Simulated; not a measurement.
Start from SnO in the litharge type structure (space group P4/nmm, No. 129; a = 3.7934 Å, c = 4.7643 Å; layered, stacked along the Cartesian z axis). Axes: x, y, z lie along a, b, c of the conventional cell.

Level of theory: r2SCAN+rVV10, scalar-relativistic without spin-orbit coupling.

Before the change:

| Property | Value |
|---|---|
| Pressure | 0.0 GPa |
| Shortest interatomic distance | 2.216 Å |
| Band gap | 0.01 eV |

Modification: uniaxial strain ε_zz = −1.03 %, all other strain components held at zero, atoms relaxed at fixed cell.

Problem. Predict the new energy relative to the base.

Solution. The energy stays essentially unchanged.

Problem. Estimate the effect on the pressure.

Solution. The pressure (mean of the normal stresses, compression positive) goes from zero to 0.2 GPa.

Problem. How does this affect the shortest interatomic distance?

Solution. The shortest interatomic distance stays essentially unchanged (2.216 Å against 2.215 Å).

Problem. Predict the new band gap.

Solution. The tiny band gap closes: the bands now overlap by about 0.05 eV.

A case with no gap was solved on a k-mesh chosen for an insulator, which is coarse for it. Stability against distortions was not tested. All final runs are without spin polarisation. A zero or small gap of SnO can be the functional's error rather than a property of the material.
